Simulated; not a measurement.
Starting geometry of a relaxation of a model of amorphous Ga$_{24}$O$_{37}$Na$_{2}$, as a machine-learned potential (CHGNet) left it. It is a model cell: composition and starting density were chosen by hand, and all elements were melted together.

```xyz
63
Lattice="9.2375 0.0000 0.0000 0.0000 9.2375 0.0000 0.0000 0.0000 9.2375" Properties=species:S:1:pos:R:3 pbc="T T T"
Ga     1.6657     1.2171     0.9064
Ga     6.9849     4.4770     8.3856
Ga     8.4385     1.5694     7.3027
Ga     4.4419     0.4303     0.0629
Ga     1.3434     8.4560     6.5423
Ga     6.8314     1.2363     4.1311
Ga     4.8074     0.0777     5.9016
Ga     1.5465     7.1381     0.4420
Ga     8.8073     7.8734     3.3124
Ga     6.0593     6.1189     4.7692
Ga     0.6577     5.0262     7.6391
Ga     6.7180     7.9591     7.5666
Ga     5.3400     3.5960     6.1336
Ga     2.6005     2.1711     6.8727
Ga     7.4272     0.5043     0.9567
Ga     2.3041     8.8871     3.8733
Ga     3.2866     3.8608     0.0488
Ga     3.6435     5.6741     2.3636
Ga     9.1356     3.6600     1.1863
Ga     1.7798     3.0115     3.2799
Ga     4.9808     8.1684     2.7459
Ga     8.5619     4.7090     4.5348
Ga     2.5196     4.7277     5.3325
Ga     5.9279     3.1367     1.8410
O      7.8988     6.3252     3.8177
O      1.0198     1.0085     7.0762
O      7.8038     0.0367     8.3472
O      2.3560     4.0705     7.5575
O      5.1650     0.2611     4.0140
O      1.9928     1.1564     2.8498
O      3.1848     7.6256     2.8786
O      8.4590     3.4624     7.6635
O      7.7094     0.1426     2.8694
O      5.6858     8.4071     1.0723
O      5.2503     3.9941     7.9921
O      7.2857     4.1279     1.0020
O      2.1284     2.8856     5.1505
O      2.5694     8.8866     0.3901
O      4.3261     5.1531     5.5885
O      9.1637     3.5725     3.1908
O      6.3089     2.8862     3.5968
O      4.3781     4.0456     1.5600
O      2.9939     8.7894     5.6472
O      3.0357     5.9348     0.5596
O      2.4134     4.8537     3.4612
O      6.9047     4.6198     5.5605
O      5.3543     6.3026     3.0357
O      5.8741     1.6204     0.7667
O      1.2582     7.0727     7.7336
O      9.0180     1.6758     0.7304
O      4.9789     8.7982     7.7345
O      6.0709     7.6691     5.8022
O      4.4161     1.9680     6.1634
O      0.3142     5.2809     0.1993
O      7.2884     1.1942     5.9067
O      3.2426     1.9223     8.7737
O      0.6851     5.2431     5.7499
O      6.9438     6.3270     8.3080
O      1.7904     3.1778     1.2708
O      0.2149     7.7461     1.5992
O      0.6866     8.3567     4.7032
Na     7.3135     6.4407     1.3298
Na     4.2725     6.3359     7.7928
```

All values below come from PBE, scalar-relativistic without spin-orbit coupling (plane waves to 420 eV, PAW). Sampling: the zone centre alone; Fermi-Dirac width 0.02 eV; no spin polarisation. The cell may change its shape at fixed volume.

Cut-offs for bonds: Ga-Ga 2.68 Å, Ga-O 2.44 Å, Ga-Na 3.17 Å, O-O 1.58 Å, O-Na 2.78 Å, Na-Na 3.65 Å. Two cations that share two anions don't count as bonded, nor two that share one unless they lie closer than Ga-Ga 2.61 Å, Ga-Na 3.08 Å, Na-Na 3.55 Å.

**Question.** What does the relaxation do?

**Answer.** The energy falls by 10 meV/atom in 23 steps, and the largest force component goes from 0.27 to 0.009 eV/Å. The calculation finished and met its thresholds. Stress components of up to 1.2 GPa stay. Mean coordination at one set of cut-offs (metal atoms count anions alone where O, N, F or Cl are present): Ga 4.58 to 4.54, O 3.30 to 3.24, Na 6.00 to 5.50.

**Question.** How do the atoms move (Å, apart from the cell's own change and a common shift)?

**Answer.** 
```csv
atom,dx,dy,dz
O34,0.63,-0.30,0.09
Ga1,-0.41,-0.41,0.37
O55,-0.20,0.54,-0.04
O58,0.42,-0.01,-0.06
O60,0.25,0.34,0.07
Ga4,-0.27,0.21,-0.18
O48,-0.27,-0.20,0.14
Na62,0.33,-0.11,0.01
Ga13,0.25,-0.24,-0.06
Ga17,-0.31,0.00,0.09
O31,0.21,0.13,-0.19
Ga21,0.29,-0.04,-0.06
O56,0.02,0.19,-0.23
Na63,-0.12,-0.23,-0.08
O27,-0.14,0.13,-0.19
O35,0.18,-0.07,-0.15
O41,-0.23,0.07,-0.05
O43,0.05,-0.24,0.01
O33,0.11,0.17,0.12
O59,-0.13,-0.16,0.05
Ga22,0.07,0.20,0.01
O50,-0.17,-0.06,0.10
Ga9,0.01,0.18,0.07
Ga24,-0.19,-0.02,-0.03
O51,-0.09,-0.12,0.11
Ga16,0.17,-0.06,0.04
Ga3,-0.02,0.08,-0.15
O25,0.06,0.10,-0.12
O53,-0.06,-0.12,-0.08
Ga10,-0.13,-0.08,0.04
Ga15,-0.13,-0.03,-0.09
O42,-0.14,-0.03,-0.06
Ga12,-0.08,-0.08,0.10
Ga7,-0.01,-0.14,0.04
Ga6,-0.06,0.13,-0.03
O29,0.09,-0.10,0.05
O28,-0.05,0.13,0.00
O36,-0.07,-0.12,-0.04
O30,-0.03,-0.04,0.13
O54,0.05,0.01,0.13
O57,0.04,0.12,0.01
O38,-0.05,0.10,-0.06
Ga19,-0.08,-0.05,0.08
O32,0.10,0.04,0.04
O26,-0.05,0.02,-0.10
Ga14,-0.03,0.09,-0.06
O39,0.04,-0.11,0.01
O46,0.08,0.05,-0.06
O61,0.10,-0.05,0.01
O47,0.02,-0.08,0.05
Ga11,-0.05,0.08,0.02
O45,-0.02,0.09,0.01
O52,0.02,-0.02,0.08
Ga20,-0.06,0.03,0.02
Ga23,0.04,0.06,-0.01
O40,-0.03,0.03,0.05
O49,-0.01,0.02,0.06
Ga18,0.03,0.05,-0.02
O37,-0.04,0.04,-0.01
Ga2,0.05,-0.01,-0.01
Ga8,0.04,-0.02,-0.01
Ga5,-0.01,-0.04,-0.02
O44,-0.01,-0.01,0.02
```
